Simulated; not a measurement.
Worked sum: formation energy of the neutral H_i in ZnO (wurtzite, P6₃mc)

Subject: the formation energy of the neutral H_i in ZnO (wurtzite, P6₃mc). Reaction: 36 ZnO (wurtzite) + 1/2 H2 (gas) → cell A.

A: a supercell of 72 sites of ZnO (wurtzite, P6₃mc) with H off the lattice sites (1 O at 0.99 Å); an odd number of electrons; spin state with PBE: no moments.

The program with PAW potentials; structures come from PBE relaxations, nuclei static, no net charge. The program runs with its default PAW set. Other levels take these structures. The lattices are those relaxed with PBE, so at other levels the solids can be strained, which adds to the spread. Larger cells are relaxed from a start prepared with the learned potential CHGNet, on a coarser mesh till forces fall under 0.03 eV/Å, which some starts already meet. The r2SCAN runs included a D4 dispersion term, which is taken off here; the RPBE runs had none. The PAW files were made for PBE and serve at the other functionals too. Space groups of crystals are read within 0.01 Å. Hydrogen bound to O is a shallow donor in ZnO: its electron goes into the conduction band, not into a level at the defect. In so small a cell this band filling raises the formation energy, possibly by a large part of its value, and isn't corrected for here. Mesh and cell size thus matter much. The value holds for the reservoirs listed; other chemical potentials shift it. Cell A has symmetry Cm within 0.02 Å and got no random move, so less symmetric positions, which may lie lower, weren't tried.

Total energies of the cells in eV, at zero smearing width. They compare only within one column; the weights balance every element.

```
cell            atoms  weight         r2SCAN           RPBE
--------------  -----  ------  -------------  -------------
A: ZnO:H_i         73      +1  -140231.66099  -140198.65927
ZnO (wurtzite)     72      −1  -140216.63936  -140183.79459
H2 (gas)            2    −1/2      -31.88989      -32.07150
```

r2SCAN: (-140231.66099) − (-140216.63936) − 1/2 × (-31.88989) = 0.923 eV.

RPBE: (-140198.65927) − (-140183.79459) − 1/2 × (-32.07150) = 1.171 eV.
